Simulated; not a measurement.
System: S vacancy in monolayer 1H MoS2 (neutral cell). These are PBE, PAW (plane waves to 420 eV) values and carry that method's errors.

Settings: 48 host sites, the relaxed PBE lattice, the Γ point alone, smearing 0.01 eV, spin-restricted, no image-charge correction. No zero-point or tunnelling terms. The charge state is imposed; whether it is stable for some Fermi level was not computed. Forms of the defect that were not tried may lie lower.

Barriers: single points on a 2×2×1 k-point mesh through Γ at the bands' geometries (they differ from the bands' own by up to 0.06 eV, and are uncertain by about as much).

The step: one S atom jumps into the vacancy from a nearby S site. Atoms about the jump, Cartesian Å from the middle of the jump, before and after:

| atom | x0 | y0 | z0 | x1 | y1 | z1 |
|---|---|---|---|---|---|---|
| S1 | 1.51 | 0.00 | 0.00 | -1.51 | 0.00 | 0.00 |
| Mo2 | -0.05 | 0.90 | -1.60 | 0.05 | 0.90 | -1.60 |
| S3 | -0.04 | -2.68 | 0.00 | 0.04 | -2.68 | 0.00 |
| Mo4 | 1.56 | -1.82 | -1.56 | 1.60 | -1.78 | -1.60 |
| Mo5 | -1.60 | -1.78 | -1.60 | -1.56 | -1.82 | -1.56 |
| S6 | -0.05 | 2.70 | 0.00 | 0.05 | 2.70 | 0.00 |

Question: Give the saddle-point geometry and the barrier.

Answer: 
```json
[
 {"atom": "S1", "x": "0.01", "y": "-0.33", "z": "0.25"},
 {"atom": "Mo2", "x": "0.00", "y": "0.91", "z": "-1.65"},
 {"atom": "S3", "x": "0.00", "y": "-2.91", "z": "0.03"},
 {"atom": "Mo4", "x": "1.48", "y": "-1.78", "z": "-1.52"},
 {"atom": "Mo5", "x": "-1.49", "y": "-1.78", "z": "-1.52"},
 {"atom": "S6", "x": "0.00", "y": "2.74", "z": "-0.05"}
]
```
It lies 2.31 eV above the start and 2.31 eV above the end. The program found a first-order saddle point.
